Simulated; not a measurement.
## How the lattice constant a of Li₂O₂ (P6₃/mmc, No. 194; start mp-558312) moves with the method

No measured value is used here. This cell is not the known phase of Li₂O₂, which has the same space group but lithium on two inequivalent sites. Here all lithium atoms are equivalent (site 4f), so these lattice constants are not those of ordinary lithium peroxide.

| level (code) | value (Å) |
|---|---|
| LDA | 3.218 |
| PBE | 3.309 |
| PBEsol | [?] |
| PBE-D3(BJ) | 3.259 |
| PBE-D4 | 3.286 |

Question: Fill in the missing entries.

Answer: 
- PBEsol, value (Å): 3.278

LDA, PBE, PBEsol, PBE-D3(BJ), PBE-D4: the relaxation could not lower the start's symmetry, so the cell can be a saddle point above a distorted one. The program's density-functional and Hartree–Fock values are scalar-relativistic unless marked +SOC, with PAW data made under PBE.

A start named mp-… is a Materials Project structure, which can be a computed phase never made.
